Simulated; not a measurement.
Start of a relaxation of Ga(P,As) alloy cell Ga4As3P (wurtzite start), prepared with a machine-learned potential:

```xyz
16
Lattice="8.0090 0.0000 0.0000 0.0000 6.9342 0.0000 0.0000 0.0000 6.5907" Properties=species:S:1:pos:R:3 pbc="T T T"
Ga     0.0000     2.2959     0.0023
Ga     4.0045     2.4112     0.0876
Ga     2.0931     5.7339    -0.0237
Ga     5.9159     5.7339    -0.0237
Ga     2.0931     1.2004     3.2717
Ga     5.9159     1.2004     3.2717
Ga     4.0045     4.5231     3.3829
Ga     0.0000     4.6384     3.2976
As     0.0000     2.3056     2.4682
P      4.0045     2.3414     2.4683
As     2.0356     5.7710     2.4667
As     5.9735     5.7710     2.4667
As     2.0356     1.1632     5.7621
As     5.9735     1.1632     5.7621
P      4.0045     4.5928     5.7637
As     0.0000     4.6287     5.7636
```

Method: PBE (plane waves to 420 eV, PAW). No spin–orbit coupling. Its k-point mesh 3×4×4, Fermi–Dirac width 0.01 eV.

Held fixed: nothing of the cell; free forces relaxed under 0.03 eV/Å.

Q: What does it relax into, and how much energy is released?

A: The energy falls by 0.048 eV, and the end has space group Pmc2_1, which the start had and the run cannot lower.

```xyz
16
Lattice="8.0172 0.0000 0.0000 0.0000 6.9325 0.0000 0.0000 0.0000 6.6008" Properties=species:S:1:pos:R:3 pbc="T T T"
Ga     0.0000     2.2911    -0.0152
Ga     4.0086     2.3791     0.0710
Ga     2.0643     5.7503    -0.0151
Ga     5.9529     5.7503    -0.0151
Ga     2.0643     1.1822     3.2853
Ga     5.9529     1.1822     3.2853
Ga     4.0086     4.5534     3.3714
Ga     0.0000     4.6414     3.2852
As     0.0000     2.3040     2.4696
P      4.0086     2.3317     2.4821
As     2.0433     5.7701     2.4751
As     5.9739     5.7701     2.4751
As     2.0433     1.1624     5.7755
As     5.9739     1.1624     5.7755
P      4.0086     4.6008     5.7825
As     0.0000     4.6285     5.7700
```
